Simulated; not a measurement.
Worked example: zone-centre phonon calculation of BeO (P6_3mc, 4 atoms in the cell).

Computed with PBE (plane waves, PAW).

```
BeO
1.0
    1.34595    -2.33125     0.00000
    1.34595     2.33125     0.00000
    0.00000     0.00000     4.36686
Be O
2 2
Direct
  0.66667   0.33333   0.50000
  0.33333   0.66667   0.00000
  0.66667   0.33333   0.87800
  0.33333   0.66667   0.37800
```

Reference input (self-consistent single point, DFT, PBE, plane waves, default PAW files): basis.ecutwfc = 420 eV; kpoints.mp_grid.grid = 10 10 6; hamiltonian.xc = pbe; hamiltonian.pseudopotentials = {kind: paw} (the program's default PAW files); scf.occupations.method = fermi_dirac; scf.occupations.width = 0.05 eV. This run's input differs from it in these lines:

Input:
```diff
@@ -12,3 +12,3 @@
 basis:
-  ecutwfc: 420.0 eV
+  ecutwfc: 505.0 eV
 kpoints:
@@ -19,7 +19,7 @@
 scf:
-  occupations: { method: fermi_dirac, width: 0.05 eV }
-output:
-  forces: true
-  eigenvalues: true
-  stress: true
+  occupations: { method: fixed }
+phonons:
+  method: dfpt
+  dielectric: true
+  rigid_motions: translations
```

Output, abridged:

```
SCF iter   1: F=—  HF=-1326.408479 eV  |F-HF|=—  |Δ(HF+E_count)|=         —  Δρ=1.32e-3  dr2=4.93e-5  ethr=1.77e-3  ⟨swp⟩=5.4  Hψ=11826  notcnv=0  defer=343
all-band conjugate gradients solve this SCF's bands
preconditioner: auto → none
SCF iter   2: F=—  HF=-1326.408870 eV  |F-HF|=—  |Δ(HF+E_count)|=   3.91e-4  Δρ=6.91e-4  dr2=3.03e-5  ethr=3.08e-7  ⟨swp⟩=2.0  Hψ=5047  notcnv=0  defer=344
SCF iter   3: F=—  HF=-1326.408898 eV  |F-HF|=—  |Δ(HF+E_count)|=   2.81e-5  Δρ=6.38e-4  dr2=7.39e-5  ethr=1.89e-7  ⟨swp⟩=2.0  Hψ=3784  notcnv=0  defer=344
SCF iter   4: F=—  HF=-1326.408876 eV  |F-HF|=—  |Δ(HF+E_count)|=   2.28e-5  Δρ=9.67e-5  dr2=1.97e-6  ethr=1.89e-7  ⟨swp⟩=2.0  Hψ=3268  notcnv=0  defer=4
SCF iter   5: F=—  HF=-1326.408875 eV  |F-HF|=—  |Δ(HF+E_count)|=   4.99e-7  Δρ=1.68e-5  dr2=5.85e-8  ethr=1.23e-8  ⟨swp⟩=2.5  Hψ=3176  notcnv=0
SCF iter   6: F=—  HF=-1326.408875 eV  |F-HF|=—  |Δ(HF+E_count)|=   4.61e-9  Δρ=9.22e-7  dr2=1.33e-10  ethr=3.65e-10  ⟨swp⟩=2.0  Hψ=3133  notcnv=0
SCF iter   7: F=-1326.408875 eV  HF=-1326.408875 eV  |F-HF|=3.39e-11  |Δ(HF+E_count)|=  6.30e-11  Δρ=5.10e-7  dr2=4.72e-11  ethr=1.00e-12  ⟨swp⟩=6.5  Hψ=10596  notcnv=0
SCF 1 converged in 7 iterations: F = -1326.408875 eV  dr2 = 4.72e-11
DFPT response loops at Γ: preconditioner auto → none (the input reference at scf.mixing.eps_inf says where Resta's filter doesn't serve); β = 0.50 …
Free energy (F): -1326.408875 eV
Internal energy: -1326.408875 eV  (E = F + TS)
E sigma→0 (E₀):  -1326.408875 eV
Fermi energy:    6.028980 eV
--- Phonons (Γ-DFPT): 4 representative perturbations + reference, on 172 of 600 k-points (Σ response iterations 14) ---
  k mesh reduced under 2 symmetry operations, with k and −k counted as one. Each operation leaves every solved perturbation unchanged …
  ASR residual: 3.079e-4 → 0.000e0 eV/Å²; symmetrization residual: 2.993e-4 eV/Å²
   [... lines left out ...]
  k-mesh period / interband length: 26.2 Å / 1.12 Å = 23.44 at k = (0.0000, 0.0000, 0.0000), direct gap 7.688 eV — 14 or more, which is no proof of convergence
   [... lines left out ...]
        875.02      1             0.0000
       1089.35      1            25.7015
  optical modes at Γ + LO–TO along q̂ = [0.0000, 0.0000, 1.0000]:
      ω (cm⁻¹)  modes    IR ((D/Å)²/amu)
        328.51      2             0.0000
        694.60      2             0.0000
        716.63      1             0.0000
        731.85      2            51.4029
        875.02      1             0.0000
       1076.40      1            27.4826
```

The run converged in 7 iterations. 

Summary of the result:
Free energy E − TS (on the zero of these files): -1326.4089 eV
Top of the valence band (on the code's own zero): 6.03 eV
Gap on the k-point mesh: 7.69 eV
Zone-centre frequencies (cm⁻¹; negative means imaginary): 0, 0, 0, 329, 329, 690, 695, 695, 717, 732, 732, 875
ε∞ at this k-point mesh, which may be far from converged in small-gap cells (xx, yy, zz): 3.07, 3.07, 3.14
Born charges at this mesh (mean of the diagonal, e): Be 1.81, Be 1.81, O -1.81, O -1.81

The starting cell has typed, rounded lattice constants, without a prior relaxation at this level. Its lattice was rescaled by up to half a per cent. The frequencies listed for the zone centre hold no LO-TO term.

Cost on one core of a shared machine: roughly 50 s.
